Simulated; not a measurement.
Consider Ta vacancy in epsilon TaN, neutral cell. All values below come from PBE, PAW (plane waves to 420 eV).

Cell of 72 host sites held at the relaxed PBE lattice; a 2×2×3 k-point mesh shifted by half a step along c; Fermi-Dirac width 0.10 eV, spin-restricted; finite-size errors left in. Static, classical nuclei. Spin-orbit coupling is left out. Forms of the defect that were not tried may lie lower. The start lies 0.69 eV above the lowest site run (PBE).

Barriers: single points on a 4×4×4 k-point mesh shifted by half a step along c at the bands' geometries (they differ from the bands' own by up to 0.07 eV, and are uncertain by about as much).

Relaxed starting cell (atoms counted from 1):

```yaml
crystal:
  lattice:
    - [10.45455, 0.00000, 0.00000]
    - [-5.22727, 9.05390, 0.00000]
    - [0.00000, 0.00000, 8.76422]
  atoms:
    - { symbol: Ta, position: [0.00006, 0.00028, 0.34037] }
    - { symbol: Ta, position: [0.00006, 0.00028, 0.66016] }
    - { symbol: Ta, position: [0.00006, 0.50107, 0.00023] }
    - { symbol: Ta, position: [0.00009, 0.50124, 0.33366] }
    - { symbol: Ta, position: [0.00008, 0.50125, 0.66679] }
    - { symbol: Ta, position: [0.50084, 0.00027, 0.00024] }
    - { symbol: Ta, position: [0.50102, 0.00027, 0.33369] }
    - { symbol: Ta, position: [0.50102, 0.00027, 0.66680] }
    - { symbol: Ta, position: [0.49924, 0.49945, 0.00022] }
    - { symbol: Ta, position: [0.49909, 0.49927, 0.33365] }
    - { symbol: Ta, position: [0.49910, 0.49929, 0.66678] }
    - { symbol: Ta, position: [0.33252, 0.16499, 0.16439] }
    - { symbol: Ta, position: [0.33395, 0.16684, 0.50025] }
    - { symbol: Ta, position: [0.33253, 0.16501, 0.83609] }
    - { symbol: Ta, position: [0.33339, 0.66694, 0.16701] }
    - { symbol: Ta, position: [0.33342, 0.66694, 0.50022] }
    - { symbol: Ta, position: [0.33338, 0.66692, 0.83342] }
    - { symbol: Ta, position: [0.83532, 0.16800, 0.16440] }
    - { symbol: Ta, position: [0.83352, 0.16760, 0.50024] }
    - { symbol: Ta, position: [0.83532, 0.16799, 0.83608] }
    - { symbol: Ta, position: [0.83231, 0.66778, 0.16437] }
    - { symbol: Ta, position: [0.83272, 0.66637, 0.50024] }
    - { symbol: Ta, position: [0.83233, 0.66780, 0.83608] }
    - { symbol: Ta, position: [0.16479, 0.33273, 0.16440] }
    - { symbol: Ta, position: [0.16661, 0.33417, 0.50025] }
    - { symbol: Ta, position: [0.16479, 0.33272, 0.83608] }
    - { symbol: Ta, position: [0.16781, 0.83554, 0.16438] }
    - { symbol: Ta, position: [0.16740, 0.83371, 0.50025] }
    - { symbol: Ta, position: [0.16781, 0.83553, 0.83610] }
    - { symbol: Ta, position: [0.66671, 0.33358, 0.16702] }
    - { symbol: Ta, position: [0.66674, 0.33358, 0.50023] }
    - { symbol: Ta, position: [0.66672, 0.33360, 0.83342] }
    - { symbol: Ta, position: [0.66759, 0.83252, 0.16440] }
    - { symbol: Ta, position: [0.66619, 0.83295, 0.50024] }
    - { symbol: Ta, position: [0.66759, 0.83255, 0.83608] }
    - { symbol: N, position: [0.19877, 0.00025, 0.00025] }
    - { symbol: N, position: [0.19515, 0.00025, 0.33170] }
    - { symbol: N, position: [0.19515, 0.00026, 0.66880] }
    - { symbol: N, position: [0.19673, 0.50210, 0.00023] }
    - { symbol: N, position: [0.19593, 0.50040, 0.33330] }
    - { symbol: N, position: [0.19593, 0.50040, 0.66715] }
    - { symbol: N, position: [0.69765, 0.00027, 0.00026] }
    - { symbol: N, position: [0.69662, 0.00027, 0.33435] }
    - { symbol: N, position: [0.69663, 0.00028, 0.66614] }
    - { symbol: N, position: [0.69487, 0.49841, 0.00022] }
    - { symbol: N, position: [0.69577, 0.50013, 0.33329] }
    - { symbol: N, position: [0.69577, 0.50013, 0.66713] }
    - { symbol: N, position: [0.30240, 0.30262, 0.00025] }
    - { symbol: N, position: [0.30348, 0.30369, 0.33433] }
    - { symbol: N, position: [0.30348, 0.30369, 0.66615] }
    - { symbol: N, position: [0.30522, 0.80357, 0.00024] }
    - { symbol: N, position: [0.30435, 0.80442, 0.33331] }
    - { symbol: N, position: [0.30434, 0.80441, 0.66715] }
    - { symbol: N, position: [0.80338, 0.30544, 0.00023] }
    - { symbol: N, position: [0.80423, 0.30455, 0.33330] }
    - { symbol: N, position: [0.80422, 0.30455, 0.66716] }
    - { symbol: N, position: [0.80137, 0.80157, 0.00026] }
    - { symbol: N, position: [0.80500, 0.80517, 0.33170] }
    - { symbol: N, position: [0.80498, 0.80518, 0.66880] }
    - { symbol: N, position: [0.00004, 0.19895, 0.00025] }
    - { symbol: N, position: [0.00007, 0.19538, 0.33169] }
    - { symbol: N, position: [0.00006, 0.19539, 0.66879] }
    - { symbol: N, position: [0.00005, 0.69790, 0.00025] }
    - { symbol: N, position: [0.00006, 0.69683, 0.33433] }
    - { symbol: N, position: [0.00007, 0.69683, 0.66615] }
    - { symbol: N, position: [0.50189, 0.19696, 0.00024] }
    - { symbol: N, position: [0.50018, 0.19611, 0.33331] }
    - { symbol: N, position: [0.50019, 0.19613, 0.66715] }
    - { symbol: N, position: [0.49820, 0.69508, 0.00021] }
    - { symbol: N, position: [0.49996, 0.69598, 0.33329] }
    - { symbol: N, position: [0.49995, 0.69599, 0.66714] }
```

End state 1 differs by these moves (Å; atoms that move under 0.08 Å are left out):

| atom | element | Δx | Δy | Δz |
|---|---|---|---|---|
| 21 | Ta | 0.00 | 2.98 | -1.44 |
| 27 | Ta | -0.04 | -0.09 | 0.02 |
| 58 | N | -0.05 | 0.01 | 0.07 |

Q: What forward and backward barriers to end state 1 does PBE, PAW give?

A: forward 4.56 eV, backward 5.25 eV; at the saddle point atom 21 has neighbours N at 1.89, N at 2.11, N at 2.21, N at 2.28 Å. The saddle point's order was not checked.
